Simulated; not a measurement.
Worked example: relaxation of the atoms of GeTe (R3m, 2 atoms in the cell).

Computed with PBE (plane waves, PAW).

The change in words: one atom moved by 0.15 angstrom; relax: default → atoms; relax.f_tol: default → 0.05 eV/Å. Reference geometry:
```
GeTe
1.0
    2.10078     1.21288     3.69006
   -2.10078     1.21288     3.69006
    0.00000    -2.42577     3.69006
Ge Te
1 1
Direct
  0.99223   0.99223   0.99223
  0.52878   0.52878   0.52878
```

Reference input (self-consistent single point, DFT, PBE, plane waves, default PAW files): basis.ecutwfc = 420 eV; kpoints.mp_grid.grid = 7 7 7; hamiltonian.xc = pbe; hamiltonian.pseudopotentials = {kind: paw} (the program's default PAW files); scf.occupations.method = fixed. This run's input differs from it in these lines:

```diff
@@ -6,3 +6,3 @@
   atoms:
-    - { symbol: Ge, position: [0.992230, 0.992230, 0.992230] }
+    - { symbol: Ge, position: [1.005780, 1.005780, 1.005780] }
     - { symbol: Te, position: [0.528777, 0.528777, 0.528777] }
@@ -17,2 +17,4 @@
   occupations: { method: fixed }
+relax:
+  f_tol: 0.05
 output:
```

The program printed (abridged):

```
   [... SCF lines of the steps left out ...]
relax step   1: F+E_penalty+E_count = -11275.11112838 eV  Δ(F+E_penalty+E_count) = +0.000e0 eV  max|allowed force component| = 3.035e-1 eV/Å  Δτ_max = 0.0000 Å  (6 SCF iters, dr2 threshold 6.25e-5 eV, accepted)
relax step   2: F+E_penalty+E_count = -11275.13045640 eV  Δ(F+E_penalty+E_count) = -1.933e-2 eV  max|allowed force component| = 5.116e-2 eV/Å  Δτ_max = 0.0501 Å  (5 SCF iters, dr2 threshold 5.76e-6 eV, accepted)
relax step   3: F+E_penalty+E_count = -11275.13075350 eV  Δ(F+E_penalty+E_count) = -2.971e-4 eV  max|allowed force component| = 2.377e-2 eV/Å  Δτ_max = 0.0105 Å  (5 SCF iters, accepted)
the relaxation is at rest under the 6 symmetry operations that the run kept from its start: a minimum is not shown …
Stability not checked: this state was not tested for a lower state beside it, because too few of the mixer's solves of this state at the end of the SCF gave a …
Free energy (F): -11275.130753 eV
Internal energy: -11275.130753 eV  (E = F + TS)
E sigma→0 (E₀):  -11275.130753 eV
Fermi energy:    8.583383 eV
--- Forces (eV/Å), atoms counted from 1 ---
  atom   1  Ge     0.00000000    -0.00000000     0.02377300
  atom   2  Te     0.00000000     0.00000000    -0.02377142
   [... lines left out ...]
--- Relaxed structure (3 steps of the walk, 3 accepted, 0 SCFs on fresh bases) ---
  F+E_penalty+E_count = -11275.13075350 eV   max|allowed force component| = 2.377e-2 eV/Å
  atoms:
    - { symbol: Ge, position: [1.0003093252236128, 1.0003093252236128, 1.0003093252236128] }
    - { symbol: Te, position: [0.5342476747763872, 0.5342476747763872, 0.5342476747763872] }
```

The run converged.  The full log also holds: “iter 4 did not close the SCF: its close was put off for the readings that it lacked (scf_convergence_deferred on its scf_iter line)”. The full log also holds: “iter 5 did not close the SCF: its close was put off for the readings that it lacked (scf_convergence_deferred on its scf_iter line)”.

Summary of the result:
```
Item                                                       Value
------------------------------------------------  --------------
Free energy E − TS (on the zero of these files)   -11275.1308 eV
Top of the valence band (on the code's own zero)         8.58 eV
Gap on the k-point mesh                                  0.73 eV
Pressure                                                0.24 GPa
Largest force (vector length)                         0.024 eV/Å
Relaxation steps                                               3
```

The starting cell comes from a database of computed structures (which also holds hypothetical and non-ambient phases and stackings), without a prior relaxation at this level. Its lattice was rescaled by up to half a per cent. For this run, on top of that: one atom moved by 0.15 angstrom. Spin-orbit coupling is off. The relaxation keeps the symmetry of its start, so its end need not be a minimum. The program's pressure includes its estimate of the finite-basis (Pulay) stress.

Keys are those of the program.
